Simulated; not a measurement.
## Energy of configuration A over configuration B: levels of theory

Consider the energy of configuration A over configuration B. The value is E(A) − E(B).

A: a supercell of 216 sites of Si (diamond, Fd-3m) with two neighbouring empty Si sites; O off the lattice sites (2 Si at 1.66–1.68 Å); the closest two of these centres are 2.2 Å apart, the farthest 3.3 Å; spin state with PBE: run without spin.

B: a supercell of 216 sites of Si (diamond, Fd-3m) with one empty Si site; O on a neighbouring Si site, off its centre (2 Si at 1.70 Å); the closest two of these centres are 2.9 Å apart; spin state with PBE: run without spin.

Setting: static, neutral cells (PAW) whose structures rest at the PBE level. The program runs with its default PAW set. Other levels take these structures. The lattices are those relaxed with PBE, so at other levels the solids can be strained, which adds to the spread. Larger cells are relaxed from a start prepared with the learned potential CHGNet till forces fall under 0.03 eV/Å, which some starts already meet. A dispersion term (D3(BJ), or D4 for r2SCAN) was computed beside these levels and is taken off wherever the name lacks it. Cell B has symmetry Cm within 0.02 Å and got no random move, so less symmetric positions, which may lie lower, weren't tried.

| Functional | value (eV) |
|---|---|
| PBE | 0.39 |
| LDA | 0.35 |
| PBEsol | 0.35 |
| RPBE | ? |
| r2SCAN+D4 | 0.45 |

**Question.** Some entries are withheld; supply them.

**Answer.** 
- RPBE, value (eV): 0.42

The levels shown span 0.10 eV, from LDA (0.35) to r2SCAN+D4 (0.45).

Rough cost of one single point on cell B, against PBEsol's on the same shared machine and with each level's own mesh and cutoff: r2SCAN within a factor of 2.
